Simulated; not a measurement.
Consider GaN in the wurtzite structure (space group P6_3mc, No. 186; a = 3.219 Å, c = 5.244 Å).

(Cell as relaxed with PBE.)

Levels (PAW, earlier PAW set): PBE (420 eV, scalar-relativistic without spin-orbit coupling); PBEsol (420 eV, no spin-orbit coupling).

Each level relaxes its own structure.

```csv
base,PBE,PBEsol
volume per atom,11.76 Å³,11.37 Å³
lattice parameter a,3.219 Å,3.183 Å
band gap,1.71 eV,1.88 eV
```

Modification: electrons 1.5×10^21 cm⁻³, on a uniform background at fixed cell.

```json
[
 {"quantity": "Fermi level relative to the doped band's edge (positive inside the band; to 0.05 eV)", "PBE": "+1.55 eV", "PBEsol": "…"},
 {"quantity": "gap between the host's bands", "PBE": "1.68 eV", "PBEsol": "…"},
 {"quantity": "gap character", "PBE": "direct at Γ", "PBEsol": "…"},
 {"quantity": "shift of the gap caused by the change", "PBE": "-0.03 eV", "PBEsol": "…"}
]
```

What does PBEsol give?


- Fermi level relative to the doped band's edge (positive inside the band; to 0.05 eV), PBEsol: +1.45 eV
- gap between the host's bands, PBEsol: 1.85 eV
- gap character, PBEsol: direct at Γ
- shift of the gap caused by the change, PBEsol: -0.03 eV

PBE's Fermi level lies slightly further above the band edge than PBEsol's (the rounding to 0.05 eV is too coarse to size the difference); PBE's gap between the host's bands lies 0.17 eV below PBEsol's; the two agree on the gap character and shift of the gap caused by the change. Neither level is exact; PBEsol is the comparison here, not a measurement.

Charged cell with a jellium background: band edges are those of the host's band count, energies are not comparable with the neutral cell, and many-body gap narrowing is missing. Stability against distortions was not tested.
